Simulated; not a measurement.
Response to strain in CdIn2Te4

Consider CdIn$_{2}$Te$_{4}$ (space group I-4, No. 82; a = 6.2338 Å, c = 12.4200 Å). Axes: x, y, z lie along a, b, c of the conventional cell.

Strains are applied to the cell and any free atomic positions relax; under biaxial strain the out-of-plane vector relaxes too.

All numbers come from Kohn–Sham DFT with the PBEsol functional, run with PAW and 420 eV plane waves, no spin-orbit coupling.

| case | out-of-plane strain | width of the top valence band | electron mass |
|---|---|---|---|
| base | – | 1.03 eV | 0.12 mₑ along c, 0.073 mₑ across (at Γ) |
| biaxial strain −3.00 %, plane normal [001], relaxed out of plane | +3.11 % | 1.06 eV | 0.13 mₑ out of plane, 0.063 mₑ in plane (at Γ) |
| biaxial strain −2.25 %, plane normal [001], relaxed out of plane | +2.36 % | 1.05 eV | … |
| biaxial strain −1.50 %, plane normal [001], relaxed out of plane | +1.58 % | 1.04 eV | 0.12 mₑ out of plane, 0.069 mₑ in plane (at Γ) |
| biaxial strain −0.75 %, plane normal [001], relaxed out of plane | … | 1.04 eV | … |

Problem. Fill in the withheld entries from the trend.

Solution. 
- biaxial strain −2.25 %, plane normal [001], relaxed out of plane, electron mass: 0.12 mₑ out of plane, 0.066 mₑ in plane (at Γ)
- biaxial strain −0.75 %, plane normal [001], relaxed out of plane, out-of-plane strain: +0.82 %
- biaxial strain −0.75 %, plane normal [001], relaxed out of plane, electron mass: 0.12 mₑ out of plane, 0.071 mₑ in plane (at Γ)

With Te present, leaving out spin-orbit coupling can change the band edges. The levels and masses belong to the bands next to the band gap. Effective masses come from finite differences of ±0.01 Å⁻¹. No phonon test of stability was made.
